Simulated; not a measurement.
Functionals compared on H on the 1x1 (100) surface of monoclinic HfO2 (cut with top plane 2 O), one in a 1x1 cell, started at the site 'hollow O-O-O', in the program (plane waves, PAW). The structure was relaxed with PBE; the other rows are single points on it, each with its references at the same level. Cutoff 420 eV (500 eV for r2SCAN). The points keep PBE's geometry, so the relaxation of a polaron and the settling of charge on one site are left out.

Host crystal: monoclinic HfO2, with a band gap (PBE, scalar-relativistic without spin-orbit coupling).

Model: 25-atom slab, 9.3 Å thick at the start under the adsorbate (thin: gaps and levels are the slab's own), 4x4x1 mesh, Fermi-Dirac 0.01 eV, dipole correction, 12 atoms held, the rest relaxed; no symmetry held; spin-polarised, no spin-orbit, no U, no dispersion correction. The starting moment vanished. With an odd number of electrons and no moment, the slab is metallic: the electron that H brings part-fills a band. The highest filled level is read on the k-mesh. At the end it is bonded to O. In PBE it is, or lies within 0.03 eV of, the lowest of the starts that converged. These notes are the PBE run's. RPBE: The program's check for a lower electronic state was not made. r2SCAN: The program's check for a lower electronic state was not made. Adsorption energies are against ½ H2(g). A negative adsorption energy means that the adsorbate is more stable on the surface than in its reference.

```tsv
functional	adsorption energy (eV)	highest filled level below the top vacuum level (eV)	magnetic moment of the cell (μB)	rough cost of the single point
PBE	1.02	2.49	0.00	–
RPBE	?	?	0.00	roughly 8 core-minutes
r2SCAN	1.17	2.39	0.00	about 17 core-minutes (a rough figure)
```

Q: What belongs in the gaps?

A: 
- RPBE, adsorption energy (eV): 1.23
- RPBE, highest filled level below the top vacuum level (eV): 2.31

The program is a quantum-chemistry and plane-wave code.
